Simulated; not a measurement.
A bare Ir wire along [100], 25 atoms a period, relaxed period 3.754 Å, atoms relaxed at each strain.

```csv
strain,energy (meV a period),axial force (nN)
-0.015,+76.9,-4.42
+0.015,+81.1,+4.49
```

Calculation: PBE (plane waves to 420 eV, PAW). Mesh 1×1×16. No spin polarisation, so a magnetic state wasn't tested. Isolated but for its images some 11 Å away. An idealised model, cut from the bulk lattice. Symmetry and one short period hold its shape; lower forms weren't sought. Values not marked SOC lack spin–orbit coupling. Buckling under compression is shut out by symmetry and the short period. Energies are free energies at a Fermi–Dirac width of 0.05 eV, from the unstrained cell.

Largest distance between nuclei across the axis 10.7 Å.

Problem. Work out the axial stiffness dF/dε in two ways, and what it means for a modulus.

Solution. From the forces: (+4.49 − (-4.42))/0.030 = 297 nN. From the energies: (E₊ + E₋)/(ε² c) = 0.1580 eV/(0.015² × 3.754 Å) = 187.1 eV/Å = 300 nN. The two agree to within 2 %. A modulus needs an area, which is a convention at this size: a disc as wide as the nuclei (10.7 Å) gives 330 GPa, one 2.5 Å wider 217 GPa.
